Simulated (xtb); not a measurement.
xtb 6.7.1, GFN1-xTB: Zr(OtBu)3(NEt2) (CC[N](CC)[Zr]([O]C(C)(C)C)([O]C(C)(C)C)[O]C(C)(C)C), 58 atoms. The geometry is a generated start, not checked to be a minimum at this level.

```yaml
run_flags: --grad
method: GFN1-xTB
"--acc": 1 (default)
"--etemp (K)": 300 (default)
basis_functions: 164
valence_electrons: 128
```

Charge 0 and multiplicity 1 are set for this test and not shown to be the ground state.

One run each on 1 thread. Values of broydamp tried: 0.02, 0.05, 0.1, 0.2, 0.4 (default), 0.6, 0.8, 1.

Task: How does the count of SCC iterations change with broydamp, and where is it least?

Result: Fewest SCC iterations: 0.4 (default) with 12. The count rises to 27 at 0.02. All converge to one solution.

| broydamp | SCC iterations | end |
|---|---|---|
| 0.02 | 27 | same solution |
| 0.05 | 18 | same solution |
| 0.1 | 15 | same solution |
| 0.2 | 15 | same solution |
| 0.4 (default) | 12 | same solution |
| 0.6 | 14 | same solution |
| 0.8 | 16 | same solution |
| 1 | 17 | same solution |
